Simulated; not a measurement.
Band structure of W₂C (P-3m1, 3 atoms in the cell).

```
W2C
1.0
    3.09829     0.00000     0.00000
   -1.54915     2.68320     0.00000
    0.00000     0.00000     4.72147
W C
2 1
Direct
  0.33333   0.66667   0.74633
  0.66667   0.33333   0.25367
  0.00000   0.00000   0.00000
```

Method of the run: PBE (plane waves, PAW).

Settings: kpoints.mp_grid.grid = 12 12 7; hamiltonian.xc = pbe; hamiltonian.pseudopotentials = {kind: paw} (the program's default PAW files); scf.occupations.method = fermi_dirac; scf.occupations.width = 0.1 eV; kpoints.band_path.npoints = 8.

The starting cell comes from a database of computed structures (which also holds hypothetical and non-ambient phases and stackings), without a prior relaxation at this level. Its lattice was rescaled by a random factor within 2.5 % of one. Spin-orbit coupling is off. Spin polarisation is off.

Levels in eV from the Fermi level, bands 13 to 20:
| point | 13 | 14 | 15 | 16 | 17 | 18 | 19 | 20 |
|---|---|---|---|---|---|---|---|---|
| Γ | -3.99 | -1.42 | -1.32 | -1.32 | -1.04 | -1.04 | 0.52 | 0.52 |
| M | -5.25 | -3.36 | -1.74 | 1.31 | 2.15 | 2.45 | 2.88 | 3.03 |
| K | -4.14 | -3.44 | -3.44 | 0.87 | 0.87 | 2.14 | 2.16 | 2.16 |
| A | -3.14 | -2.75 | -2.22 | -2.22 | 0.97 | 0.97 | 1.55 | 1.55 |
| L | -3.97 | -2.61 | -2.45 | -0.48 | 0.26 | 1.91 | 2.44 | 2.70 |
| H | -2.96 | -2.70 | -2.70 | -0.43 | 0.49 | 0.49 | 3.21 | 3.21 |

Bands cross the Fermi level along this path, so the cell is metallic at this level.

Keys are those of the program.
